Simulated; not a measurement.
Symmetric slabs, relaxed from ideal cuts in 1x1 cells, of elemental solids: work function (eV) by functional, in the program (plane waves, PAW). All structures are PBE's; the other columns are single points with references at the same level. No spin-orbit coupling, Hubbard U or dispersion.

| system | PBE | LDA | PBEsol | RPBE | r2SCAN |
|---|---|---|---|---|---|
| fcc Ni, ferromagnetic (210), ideal cut with outer spacing 0.79 Å | 4.49 | 4.85 | 4.59 | 4.31 | – |
| beta tin (102), ideal cut with outer spacing 0.78 Å | 4.10 | 4.37 | 4.18 | 3.99 | 4.24 |
| hcp Os (11-22), ideal cut with outer spacing 1.16 Å | 4.94 | 5.27 | 5.05 | 4.79 | 4.98 |
| hcp Mg (10-12), ideal cut with outer spacing 1.26 Å | 3.65 | 3.78 | 3.69 | 3.59 | (withheld) |
| hcp Ti (22-41), ideal cut with outer spacing 0.36 Å | 3.36 | (withheld) | 3.42 | 3.23 | 3.35 |
| hcp Cd (21-32), ideal cut with outer spacing 0.31 Å | 3.89 | 4.22 | (withheld) | 3.73 | 3.92 |
| bcc Nb (210), ideal cut with outer spacing 0.74 Å | 3.92 | 4.18 | 4.01 | 3.78 | 3.93 |
| hcp Tl (21-30), ideal cut with outer spacing 0.39 Å | 3.55 | (withheld) | 3.64 | 3.40 | 3.57 |
| hcp Zn (21-31), ideal cut with outer spacing 0.14 Å | 4.18 | 4.48 | 4.27 | 4.04 | 4.28 |
| bcc Li (210), ideal cut with outer spacing 0.77 Å | 3.00 | 3.08 | 3.02 | 2.95 | (withheld) |
| bcc Li (211), ideal cut with outer spacing 1.40 Å | 3.02 | 3.11 | 3.05 | 2.97 | 3.00 |
| fcc Pt (210), ideal cut with outer spacing 0.89 Å | 5.28 | 5.67 | 5.40 | 5.12 | (withheld) |

Task: Fill in the missing entries.

Result: 
- hcp Mg (10-12), ideal cut with outer spacing 1.26 Å, r2SCAN: 3.73
- hcp Ti (22-41), ideal cut with outer spacing 0.36 Å, LDA: 3.60
- hcp Cd (21-32), ideal cut with outer spacing 0.31 Å, PBEsol: 3.98
- hcp Tl (21-30), ideal cut with outer spacing 0.39 Å, LDA: 3.88
- bcc Li (210), ideal cut with outer spacing 0.77 Å, r2SCAN: 2.97
- fcc Pt (210), ideal cut with outer spacing 0.89 Å, r2SCAN: 5.31

The rows are a random draw from the class, without slabs that broke up, higher cuts of a face and adsorbates that left their site. Mean shift from PBE over these rows: LDA 0.26 eV (from 0.09 to 0.38, 12 rows); PBEsol 0.08 eV (from 0.02 to 0.11, 12 rows); RPBE -0.12 eV (from -0.18 to -0.04, 12 rows); r2SCAN 0.03 eV (from -0.03 to 0.14, 11 rows).

The program is an electronic-structure code.
